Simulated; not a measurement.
Take TaN in the rock salt structure (space group Fm-3m, No. 225; relaxed with 0.1 eV smearing) as the base.

```yaml
crystal:
  lattice:
    - [0.00000, 2.20825, 2.20825]
    - [2.20825, 0.00000, 2.20825]
    - [2.20825, 2.20825, 0.00000]
  atoms:
    - { symbol: N, position: [0.00000, 0.00000, 0.00000] }
    - { symbol: Ta, position: [0.50000, 0.50000, 0.50000] }
```

Cartesian axes are those of the cell as printed.

Computed with PBE, scalar-relativistic without spin-orbit coupling, earlier PAW set.

Before the change:

| Property | Value |
|---|---|
| Shortest interatomic distance | 2.208 Å |

Now apply this change: compressive biaxial strain of 0.66 % in the plane normal to [001], as in epitaxy on a mismatched substrate; the out-of-plane cell vector and the atoms relax.

Task: Estimate the effect on the out-of-plane strain.

Result: The out-of-plane strain comes out as +0.26 %.

Task: What does the calculation give for the energy relative to the base after the change?

Result: The energy rises by 2.4 meV/atom.

Task: How does this affect the in-plane stress?

Result: The mean in-plane stress (compression positive) is +5.5 GPa.

Task: What does the calculation give for the shortest interatomic distance after the change?

Result: The shortest interatomic distance falls by 0.0146 Å (2.208 Å → 2.194 Å).

Whether these cells are dynamically stable was not tested. The final runs are not spin-polarised. This is not the structure that TaN has at room temperature and ambient pressure.
